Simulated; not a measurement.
## KNbO3 under a change: biaxial strain +0.76 %, plane normal [001], relaxed out of plane

Base system: KNbO3 (space group P4mm, No. 99; a = 3.975 Å, c = 4.108 Å). Axes: x, y, z lie along a, b, c of the conventional cell.

One thing is altered: biaxial strain +0.76 %, plane normal [001], relaxed out of plane (Cartesian); in-plane vectors clamped, the third vector and the atoms free.

The values are results of an electronic-structure code, r2SCAN, PAW, cutoff 500 eV, scalar-relativistic without spin-orbit coupling, not measurements. k-mesh 8×8×8 (Γ-centred); smearing 0.05 eV (Fermi–Dirac).

Volume per atom: 13.07 Å³ (base 12.98 Å³)
Space group: P4mm (No. 99) (base P4mm (No. 99))
Shortest interatomic distance: 1.852 Å (base 1.845 Å)
Energy relative to the base (free energy F): +1.7 meV/atom
Pressure (mean of the normal stresses, compression positive): -1.89 GPa (base 0.00 GPa)
Band gap: 1.95 eV (base 2.00 eV)
Gap character: indirect, A → Γ (base indirect, A → Γ)
Width of the top valence band: 1.36 eV (base 1.43 eV)
Out-of-plane strain: -0.82 %
Mean in-plane stress (compression positive): -2.8 GPa

Final structure (turned so that z lies along the plane normal):

```xyz
5
Lattice="4.0056 0.0000 0.0000 0.0000 4.0056 0.0000 0.0000 0.0000 4.0738" Properties=species:S:1:pos:R:3 pbc="T T T"
Nb     2.0028     2.0028     1.8289
K      0.0000     0.0000     3.8011
O      2.0028     2.0028     3.6811
O      2.0028     0.0000     1.6712
O      0.0000     2.0028     1.6712
```

No phonon test of stability was made. This is not the structure that KNbO3 has at room temperature and ambient pressure.
